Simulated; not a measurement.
A periodic model of amorphous Si₃₀N₄₅P₃:

```
N15PSi10
1.0
   10.09021    -0.09336    -0.25705
   -0.09336     9.49684    -0.20299
   -0.25705    -0.20299     9.38431
Si N P
30 45 3
Direct
  0.88623   0.23917   0.68595
  0.62406   0.12396   0.59836
  0.83439   0.74935   0.74373
  0.21664   0.80915   0.19404
  0.06987   0.73716   0.53546
  0.76331   0.04944   0.86331
  0.57012   0.19512   0.29754
  0.97124   0.53687   0.72231
  0.27465   0.52488   0.75577
  0.95930   0.85712   0.26557
  0.43293   0.31028   0.12128
  0.21271   0.51099   0.04100
  0.60588   0.31962   0.82411
  0.00348   0.57464   0.23310
  0.77887   0.06359   0.13881
  0.51682   0.55777   0.28789
  0.25476   0.45004   0.33127
  0.26660   0.96602   0.94063
  0.35376   0.26844   0.61274
  0.50791   0.09339   0.99556
  0.05142   0.02346   0.01796
  0.49764   0.89737   0.75801
  0.02350   0.97237   0.73600
  0.56786   0.61427   0.77027
  0.07275   0.33850   0.47157
  0.15725   0.25004   0.85849
  0.15186   0.03682   0.46511
  0.36276   0.66490   0.54108
  0.85258   0.11778   0.39174
  0.78938   0.54052   0.98175
  0.51024   0.27120   0.96005
  0.11231   0.90443   0.87590
  0.36257   0.59665   0.36775
  0.27796   0.32708   0.76013
  0.73999   0.19182   0.26737
  0.85337   0.54943   0.14509
  0.30120   0.09426   0.55530
  0.14481   0.64012   0.14701
  0.66046   0.01730   0.00777
  0.62752   0.61156   0.41811
  0.95559   0.38487   0.60697
  0.32894   0.84105   0.06453
  0.07749   0.44803   0.33095
  0.86359   0.92383   0.77425
  0.52685   0.37160   0.27358
  0.25271   0.34576   0.47881
  0.45495   0.13083   0.16512
  0.11400   0.52060   0.81847
  0.26498   0.92278   0.35641
  0.51550   0.75818   0.87469
  0.52967   0.27049   0.65219
  0.83168   0.95917   0.28451
  0.67632   0.70935   0.67382
  0.20593   0.64961   0.60011
  0.51989   0.64837   0.13654
  0.28928   0.39683   0.15527
  0.76475   0.23809   0.81524
  0.07613   0.91546   0.16338
  0.42937   0.84431   0.57799
  0.02800   0.16053   0.41859
  0.09939   0.41320   0.92950
  0.33218   0.57961   0.93502
  0.62565   0.00699   0.72927
  0.40326   0.00978   0.85845
  0.07079   0.91917   0.56598
  0.19402   0.13127   0.99697
  0.42937   0.55696   0.67008
  0.00562   0.72071   0.35737
  0.78911   0.14631   0.55280
  0.94198   0.68102   0.62505
  0.64413   0.49308   0.87746
  0.02869   0.15593   0.75250
  0.53323   0.06859   0.43640
  0.89632   0.08167   0.01715
  0.87395   0.61378   0.85484
  0.42973   0.70487   0.01210
  0.39264   0.97789   0.47120
  0.68584   0.74487   0.49713
```

Methods: PBE, scalar-relativistic without spin-orbit coupling; r2SCAN, scalar-relativistic without spin-orbit coupling; HSE06, scalar-relativistic without spin-orbit coupling. Neutral PBE cell, which sets geometry, pressure and energy: sampling: a 2×2×2 Γ-centred mesh; Fermi-Dirac width 0.02 eV; no spin polarisation. Exact exchange is cut at the faces of this 9 Å cell, which leaves hybrid gaps a finite-size error.

A CHGNet melt-quench gave the starting glass, which DFT then relaxed. N atoms were pushed apart during the dynamics, to hinder bonds among them. The hot cell started wider than the set density and was brought back towards it in steps. It is the lowest in DFT energy of 2 quenches. It is a model cell: composition and starting density were chosen by hand, and all elements were melted together. No dispersion term was used. Cooling ran many orders faster than in experiment, which tends to leave more defects and strain. Values belong to this one cell and scatter from quench to quench. The volume was held where the preparation left it and the shape relaxed. Cycles of charging lowered its energy after that relaxation.

Q: Give the pressure, the energy against reference phases and the spacing of the highest filled and lowest empty levels.

A: 
| Quantity | Result |
|---|---|
| Pressure on a 2×2×2 Γ-centred mesh | 3.17 GPa |
| Largest force and stress component on that mesh (the relaxation ran on the zone centre alone) | 0.09 eV/Å and 3.5 GPa |
| Energy relative to beta Si3N4 + P3N5 (C2/c) (lowest mix at this level among the phases computed, not always the ambient ones) | 0.346 eV/atom |
| Gap between localised states on a 2×2×2 Γ-centred mesh (PBE) | 1.99 eV |
| Gap between localised states at the zone centre (PBE) | 2.04 eV |
| Gap between localised states at the zone centre (r2SCAN) | 2.46 eV |
| Gap between localised states at the zone centre (HSE06) | 3.33 eV |
| Distance between the nearest levels spread over more than a fifth of the atoms or a third of the atoms of their main element (six at least) (PBE, zone centre) | 2.92 eV |

Q: At PBE and the zone centre, how localised are the states just below and above the Fermi level (participation number: the atoms over which a state spreads)?

A: The highest filled state is spread over 6.4 atoms' worth, largest on N48, with weights by element (charge in smoothed Voronoi cells) N 0.89, Si 0.09, P 0.02. The lowest empty state is spread over 7.1 atoms' worth, largest on Si10, with weights by element (charge in smoothed Voronoi cells) Si 0.57, N 0.41, P 0.02.

At PBE the levels at both edges of the gap are localised (band-tail or defect states), and the nearest spread-out levels lie 2.9 eV apart at the zone centre.

Bonds are counted up to Si-Si 2.60 Å, Si-N 2.12 Å, Si-P 2.55 Å, N-N 1.70 Å, N-P 2.14 Å, P-P 2.50 Å. Two cations that share two anions don't count as bonded, nor two that share one unless they lie closer than Si-Si 2.38 Å, Si-P 2.33 Å, P-P 2.29 Å.

Added carriers, by PBE, scalar-relativistic without spin-orbit coupling on the zone centre alone. Charged cells keep the cell fixed and stand in a uniform background, with no image correction, at a width of 0.01 eV; where the count is odd the moment is locked at 1 μB, unless the neutral cell bore moments. Each starts from the undistorted neutral geometry alone. PBE's self-interaction favours spread-out carriers, so it can miss traps that a hybrid finds.

Q: What happens at PBE when the cell takes an extra electron and the atoms relax?

A: Relaxation lowers the charged cell by 1.02 eV. The largest moves are Si10 0.42 Å, N36 0.23 Å, N58 0.10 Å, Si30 0.08 Å. The level that holds the added charge spreads over 4.3 atoms' worth, most on Si10 (weight 0.45): a localised (trapped) carrier, which neighbours of that atom can share. No bond crosses its cut-off with a change of over 0.15 Å. Made neutral again at that geometry, the cell lies +0.87 eV from the neutral start (a closed shell was imposed there, with levels 0.18 eV apart, so this is an upper bound).

Q: What happens at PBE when the cell takes a hole and the atoms relax?

A: Relaxation lowers the charged cell by 0.25 eV. The largest moves are N48 0.18 Å, N62 0.14 Å, N55 0.12 Å, N40 0.10 Å. The level that was emptied spreads over 5.6 atoms' worth, most on N48 (weight 0.39): a localised (trapped) carrier, which neighbours of that atom can share. No bond crosses its cut-off with a change of over 0.15 Å. Made neutral again at that geometry, the cell lies +0.37 eV from the neutral start.

Ahead of the cycles of charging, a PBE run started with 1 μB on atoms that lack a bond or may hold spare charge lost its moments; other starts weren't tried.
